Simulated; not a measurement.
Band offset of AlP/GaP (001) on AlP by the potential line-up, from a (001) superlattice of 6 double layers of AlP and 4 of GaP (both in the zinc blende type), in-plane lattice that of AlP; the cell holds Al6P10Ga4. Offsets are the edge of GaP less that of AlP.

Levels used, each named beside its values: PBE (plane waves to 420 eV, PAW); HSE06 (plane waves to 420 eV, PAW). Geometries and values that name no level are of the first. No spin–orbit coupling; PBE gaps are too small against experiment. Its k-point mesh 6×6×1, Fermi–Dirac width 0.01 eV. HSE06 ran on meshes of its own (5×5×4); its edges and gaps are taken over the mesh and over extra points off it, mostly where PBE has its edges.

```json
[
 {"quantity (eV)": "valence edge over the bulk's mean potential (HSE06)", "AlP": "2.187", "GaP": "2.930"},
 {"quantity (eV)": "conduction edge over the same (HSE06)", "AlP": "4.504", "GaP": "5.255"}
]
```

In the superlattice the mean electrostatic potential energy in GaP lies -0.213 eV against that in AlP (PBE).

### Question
Work out the offsets and the type of alignment.

### Answer
Valence: 2.930 − (2.187) + (-0.213) = +0.53 eV. Conduction: 5.255 − (4.504) + (-0.213) = +0.54 eV. The junction is type II (staggered).
